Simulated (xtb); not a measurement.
xtb 6.7.1, GFN1-xTB: [CH2]C(C)(C)N=C(C)NC(C)(C)C, charge 0, multiplicity 2, 33 atoms. The geometry is a generated start, not checked to be a minimum at this level.

method: GFN1-xTB
--acc: 1 (default)
--etemp (K): 300 (default)
detailed input (--input): none: ANC optimiser, Lindh (1995) Hessian, microcycle=20, maxdispl=1.0, hlow=0.01 (default)
basis functions: 90
valence electrons: 71

Charge 0 and multiplicity 2 are set for this test and not shown to be the ground state. GFN-xTB has no spin term: --uhf 1 sets the occupations alone.

The structure is relaxed from this start with --opt LEVEL for the levels crude, sloppy, loose, lax, normal, tight, vtight, extreme, once each. Up to the end of the extreme run atoms move by at most 1.2 Å along an axis.

Problem. What is the loosest level that ends within 1 meV of the extreme run, and how many cycles does it take?

Solution. normal: 37 cycles against 51, ending 0.28 meV above.

```csv
level,cycles,energy above the extreme run (meV),gradient norm (eV/Å)
crude,3,140,0.23
sloppy,24,14,0.22
loose,30,2.5,0.10
lax,31,2.0,0.087
normal,37,0.28,0.030
tight,41,0.039,0.0084
vtight,47,under 0.01,0.0026
extreme,51,—,0.0014
```
